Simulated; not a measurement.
Surface energy of the (10-11) surface of MgB2 in its 1x1 cell (cut with top plane B, bottom plane B), outermost plane spacing 0.35 Å in the ideal cut, worked from total energies, which count from the potentials' own zero.

Level of theory: LDA, at the PBE geometry (plane waves to 420 eV, PAW).

Set-up: 18 atoms, B12Mg6, 11.3 Å thick at the start; mesh 13x9x1; 0.1 eV smearing; dipole correction on; single point; on the structure that PBE left under its start's symmetry; no spin, no spin-orbit, no U.

```
quantity                                               value
--------------------------------------------  --------------
slab, B12Mg6                                  -13205.9429 eV
bulk cell, B2Mg, on the slab's in-plane mesh   -2201.5737 eV
area of one face                                   13.583 Å²
```

Task: What surface energy follows, as the mean over the slab's two faces?

Result: the slab holds N = 6 bulk cells, so E(slab) − N·E(bulk) = 3.499 eV. Divided by 2A = 27.17 Å² this is 128.8 meV/Å², and with 1 eV/Å² = 16.02 J/m², γ = 2.06 J/m².
